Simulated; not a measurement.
Step 5 of a relaxation of a melt-quenched model of amorphous Hf36O70. It is a model cell: composition and starting density were chosen by hand, and all elements were melted together.

```xyz
106
Lattice="11.0957 0.0000 0.0000 0.0000 11.0957 0.0000 0.0000 0.0000 11.0957" Properties=species:S:1:pos:R:3 pbc="T T T"
Hf     0.7986     2.1650     9.9372
Hf     6.1123    10.4260     6.4178
Hf     8.6080     6.6341     0.5565
Hf    10.3270     1.4668     1.9245
Hf     5.4900    10.0747     3.2233
Hf     8.7402     3.4444    10.6613
Hf    11.0044     0.9672     4.8281
Hf     8.8184     3.6705     5.8998
Hf     7.8453     9.1035     9.0459
Hf     1.4632     6.8262     5.7441
Hf     5.4266     5.7351     9.9950
Hf     0.6439     5.0625     0.5723
Hf     7.5842     6.5130     7.0382
Hf     3.2859     5.6722     2.4218
Hf     1.0309     3.9860     4.2760
Hf     1.9922     7.9449    10.6361
Hf     2.5640    11.0207     1.0213
Hf     8.3909    10.5096     3.2588
Hf     4.5924     7.7061     6.7686
Hf     2.5591    10.2260     5.0373
Hf     6.2588     3.0322     8.2882
Hf     3.8799     1.9439     5.4003
Hf     0.2917     9.9223     7.5000
Hf     3.8904     2.6647    11.0463
Hf    10.6157     6.2751     8.3765
Hf    10.4883    10.0473    10.6781
Hf     5.1041     8.6984     0.3240
Hf     9.8510     6.9207     3.6690
Hf     6.5659     7.3964     3.8380
Hf     0.2836     9.6121     2.9462
Hf     2.7500     4.2455     7.5414
Hf     6.8560     0.7264    11.1015
Hf     3.7450    11.0566     8.7190
Hf     5.6992     4.4776     5.1449
Hf     6.2606     3.8443     2.1591
Hf     9.0991     0.9028     8.3550
O      5.1219     1.3396     9.7931
O      1.8060     2.7195     8.2815
O      4.4657    10.3611     1.3734
O      6.3169     9.8549    10.3452
O      8.4584     1.9342     0.9654
O      9.1985     1.2241     3.7755
O     10.0145     2.6733     9.1888
O      0.7234     8.9328     9.4039
O      4.3827     0.0846     4.6826
O      0.9900     9.2190     0.8915
O      4.8020     0.9367     7.0969
O      4.4163     4.0318     9.1863
O      0.6460     7.7817     3.9674
O     10.6174     2.9613     5.4992
O      1.7267     4.4171     2.3288
O      3.3047     9.6364    10.4118
O      2.0205     3.6983    10.8011
O      0.9521     5.2957     7.2488
O      8.0466     7.0061     2.4894
O      2.8310     8.3546     5.7677
O      9.8138    10.4726     1.6364
O      0.1408     7.7940     7.0716
O      9.5387     8.9364     3.7188
O      2.6054     5.7954     4.2899
O      9.5632     9.7341     8.3880
O      5.8071     2.3276     0.9661
O      7.3261    10.9190     7.9298
O      8.6378    10.9819    10.2745
O      0.0122     0.3407     9.1469
O      4.5779     4.5899     0.9678
O      6.9844    10.9768     4.7008
O      8.2656     6.8568     5.0918
O      5.7177     6.5940     8.2520
O      2.6461     1.0486    10.1700
O     10.8943     5.4975     4.7041
O      9.3279     5.2149     7.1347
O      7.0272     4.4626     9.5229
O     10.2217     0.4420     6.6853
O      0.5589    10.0453     5.2373
O      5.3855     8.8356     5.0222
O      9.7572     5.3554    10.3747
O      5.2043     8.0923     2.3146
O     10.6631     3.2535     0.6029
O      3.1925     1.6978     1.5268
O      7.6978     4.6544     1.0567
O     10.3559     6.2024     1.7586
O      9.1794     8.4032    10.8681
O      0.4309     2.3881     3.2260
O      6.9260     4.4954     6.8084
O      0.5493     0.7236     0.5062
O      8.0078     2.2877     7.0670
O      6.9360    10.8504     1.8926
O      7.5568     2.0533     9.5946
O      2.2259    10.6277     7.4306
O      2.0358     1.1253     5.1427
O      6.6289     7.1198    10.9994
O      4.6967     3.4341     6.6804
O      5.3868     5.4939     3.2462
O      4.9202     2.9604     3.9704
O      3.2083     6.2727     7.1044
O      3.9929     7.1761    10.4942
O      4.6384     9.4582     7.8023
O      2.4844     3.5622     5.6245
O      7.4539     3.9206     4.2450
O      5.7531     6.4574     5.6173
O      2.3470    10.1206     3.0160
O      2.0992     6.6787     1.1935
O      6.9864     8.5436     7.1204
O      0.9869     6.2726     9.9385
O      8.6912     7.2084     8.5753
```

Method: PBE, scalar-relativistic without spin-orbit coupling (plane waves to 420 eV, PAW). Sampling: the zone centre alone; Fermi-Dirac width 0.02 eV; no spin polarisation.

Problem. Give the forces on the atoms.

Solution. 
```csv
atom,Fx,Fy,Fz
Hf1,0.04,0.11,-0.09
Hf2,-0.03,0.08,0.09
Hf3,-0.05,-0.03,0.01
Hf4,-0.31,1.03,-0.77
Hf5,-0.13,0.13,-0.07
Hf6,0.05,0.21,-0.03
Hf7,0.34,0.75,1.30
Hf8,-0.24,0.10,-0.11
Hf9,-0.12,-0.05,0.01
Hf10,0.22,-0.14,-0.03
Hf11,-0.09,0.00,0.09
Hf12,-0.01,0.05,-0.03
Hf13,-0.02,-0.06,0.00
Hf14,0.02,-0.12,-0.06
Hf15,0.04,0.04,0.08
Hf16,0.12,-0.14,-0.06
Hf17,0.40,0.13,-0.46
Hf18,-0.88,-0.21,0.04
Hf19,-0.11,-0.22,0.18
Hf20,0.42,-0.12,0.23
Hf21,-0.09,-0.02,0.02
Hf22,0.17,0.40,0.14
Hf23,0.16,0.01,-0.11
Hf24,0.10,0.09,-0.02
Hf25,0.09,-0.06,0.13
Hf26,0.03,-0.13,-0.21
Hf27,-0.21,-0.41,-0.31
Hf28,0.16,-0.49,0.04
Hf29,-0.06,-0.36,-0.17
Hf30,0.35,-1.47,-0.46
Hf31,0.14,0.01,0.07
Hf32,-0.08,0.11,0.02
Hf33,-0.08,0.06,-0.10
Hf34,0.08,-0.17,-0.08
Hf35,-0.06,0.16,0.18
Hf36,-0.13,0.03,0.13
O37,0.02,0.14,-0.11
O38,-0.03,-0.06,0.06
O39,0.23,0.08,0.19
O40,0.04,-0.04,-0.02
O41,0.17,-0.09,0.00
O42,0.17,-0.26,-0.20
O43,-0.03,-0.03,-0.04
O44,-0.09,0.03,0.05
O45,0.06,-0.32,-0.10
O46,-0.05,0.24,0.26
O47,-0.01,-0.09,0.04
O48,-0.05,0.04,-0.02
O49,-0.16,-0.03,0.02
O50,0.22,0.10,-0.06
O51,0.13,0.06,-0.08
O52,0.05,-0.03,0.05
O53,-0.05,-0.04,-0.01
O54,-0.10,0.04,-0.03
O55,-0.15,0.20,0.03
O56,-0.07,0.11,0.00
O57,0.24,-0.02,0.45
O58,-0.01,0.09,-0.07
O59,0.06,0.52,-0.02
O60,-0.02,0.01,0.14
O61,0.10,-0.05,0.00
O62,-0.06,-0.09,-0.04
O63,0.06,-0.02,-0.01
O64,0.03,0.03,-0.04
O65,0.05,0.00,-0.08
O66,0.03,-0.09,-0.03
O67,0.10,-0.17,-0.11
O68,-0.04,0.04,0.00
O69,0.01,0.10,-0.10
O70,0.03,-0.05,0.10
O71,-0.05,0.04,-0.02
O72,-0.03,-0.08,-0.06
O73,0.02,-0.02,0.07
O74,0.05,-0.02,-0.15
O75,-0.22,0.33,-0.28
O76,-0.03,0.13,-0.04
O77,-0.14,0.00,-0.01
O78,0.12,0.21,0.23
O79,-0.03,-0.12,-0.04
O80,-0.19,-0.07,0.09
O81,0.00,-0.01,-0.03
O82,0.00,0.01,0.02
O83,0.03,0.09,-0.07
O84,-0.06,-0.31,0.02
O85,0.07,0.22,0.03
O86,-0.02,-0.10,0.22
O87,0.06,-0.04,0.11
O88,-0.03,-0.14,0.13
O89,0.01,-0.10,-0.05
O90,0.00,0.07,-0.02
O91,-0.38,-0.01,-0.17
O92,-0.01,0.02,-0.03
O93,-0.08,0.01,-0.01
O94,0.09,0.15,-0.02
O95,-0.22,-0.19,0.04
O96,0.12,-0.01,-0.03
O97,0.07,0.13,0.02
O98,0.11,0.00,-0.01
O99,-0.07,-0.06,-0.08
O100,0.12,0.00,0.06
O101,0.06,0.00,-0.07
O102,-0.49,-0.01,0.21
O103,0.07,0.03,0.08
O104,-0.11,0.10,0.01
O105,0.01,0.03,0.01
O106,0.04,0.05,0.03
```
(forces in eV/Å)
